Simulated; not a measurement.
Substrate model: beta-cristobalite SiO2(100) with geminal silanols, 2x2 cell, lowest Si atoms H-capped and held; cell 10.3 x 10.3 Å; in-plane lattice constant set by hand; about 5 Å thick over the host's atoms, 20 atoms held. Level of theory: PBE-D3(BJ) (plane waves to 420 eV, PAW). k mesh 1 x 1 x 1. The slab states were run without spin polarisation. Slab thickness, cell and mesh are as stated and are not converged limits. Energies are static: no zero-point or thermal part. Each state was relaxed from one prepared geometry.

One H2O a cell is brought to the surface left by an earlier step (the surface fragment of SiCl4 exchanges a second ligand with a neighbouring O-H group), after HCl has left. Relaxed result near the molecule:

| atom | x (Å) | y (Å) | z (Å) |
|---|---|---|---|
| Si(1) | 0.212 | 5.507 | 5.757 |
| Si(3) | 5.418 | 5.480 | 5.738 |
| H(37) | 1.393 | 9.470 | 7.100 |
| O(38) | -1.195 | 0.790 | 6.663 |
| H(39) | -2.082 | 0.360 | 6.553 |
| O(40) | 1.631 | 5.087 | 6.464 |
| O(42) | -0.885 | 5.766 | 6.928 |
| H(43) | -1.844 | 5.744 | 6.687 |
| O(46) | -3.741 | -0.019 | 6.677 |
| O(48) | -3.521 | 5.173 | 6.528 |
| H(49) | -3.268 | 4.280 | 6.917 |
| O(50) | 4.189 | 5.863 | 6.752 |
| Si(a0) | 2.778 | 5.602 | 7.480 |
| Cl(a3) | 3.000 | 4.232 | 8.967 |
| Cl(a4) | 2.208 | 7.398 | 8.330 |
| O(d0) | -2.321 | 3.182 | 7.726 |
| H(d1) | -1.907 | 2.389 | 7.315 |
| H(d2) | -1.573 | 3.776 | 7.920 |

Problem. What is the adsorption energy against the free H2O and the slab before, and how much of it is dispersion?

Solution. -0.75 eV (negative: bound); the D3 term gives -0.15 eV of it. Its closest contacts to the rest of the cell: O(d0)...H(49) 1.66 Å, H(d1)...O(38) 1.87 Å, H(d2)...H(49) 2.03 Å.

The cristobalite slab is an idealised model of a hydroxylated silica surface, not a relaxed bulk phase.
